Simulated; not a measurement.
The reference is WS2 (space group P6_3/mmc, No. 194; a = 3.1541 Å, c = 12.1408 Å; layered, stacked along the Cartesian z axis). Axes: x lies along a and z along c of the hexagonal cell.

Method: PBE-D3(BJ) (PAW, no SOC).

Base values:

| Property | Value |
|---|---|
| Hole mass | 0.88 mₑ along c, 0.55 mₑ across (at Γ) |
| Valence-band top at Γ | 0.00, -1.30, -1.42 eV |

Perturbation: the cell is compressed by 1.20 % along x with no lateral relaxation; the atoms relax in the strained cell.

Task: Predict the new hole mass.

Result: The hole mass becomes 0.62 mₑ along x, 0.54 mₑ along y, 0.85 mₑ along z (at Γ) (base: 0.88 mₑ along c, 0.55 mₑ across (at Γ)).

Task: What happens to the valence-band top at Γ?

Result: The valence-band top at Γ (three highest levels, from the VBM) changes from 0.00, -1.30, -1.42 eV to 0.00, -1.35, -1.42 eV.

Task: How does this affect the energy relative to the base?

Result: The energy goes up by 2.0 meV/atom.

With W present, leaving out spin-orbit coupling can change the band edges. The levels and masses belong to the bands next to the band gap. Effective masses come from finite differences of ±0.01 Å⁻¹. Whether these cells are dynamically stable was not tested.
